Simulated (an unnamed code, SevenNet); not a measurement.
## C axis length of 1T (CdI2-type) CaI₂ at several levels of theory

No measured value is used here.

```
level (code)              value (Å)
------------------------  ---------
SevenNet-0 (SevenNet)         7.626
SevenNet-l3i5 (SevenNet)      7.431
LDA (unnamed code)                  6.762
PBE (unnamed code)                  7.835
PBEsol (unnamed code)               7.092
PBE-D3(BJ) (unnamed code)           6.925
PBE-D4 (unnamed code)               6.909
rVV10 (unnamed code)                6.905
r²SCAN (unnamed code)               7.249
r²SCAN-D4 (unnamed code)            7.055
r²SCAN+rVV10 (unnamed code)         6.974
HSE06 (unnamed code)                7.674
```

LDA, PBE, PBEsol, r²SCAN, HSE06: the cell comes from a level without a dispersion term, which matters for the spacing of layers, chains or molecules. K meshes differ between the levels. The unnamed code's density-functional and Hartree–Fock values are scalar-relativistic unless marked +SOC, with PAW data made under PBE.

Machine-learned potentials (SevenNet-0, SevenNet-l3i5) are trained on DFT data, which may include these solids.

The unnamed code is an electronic-structure program.
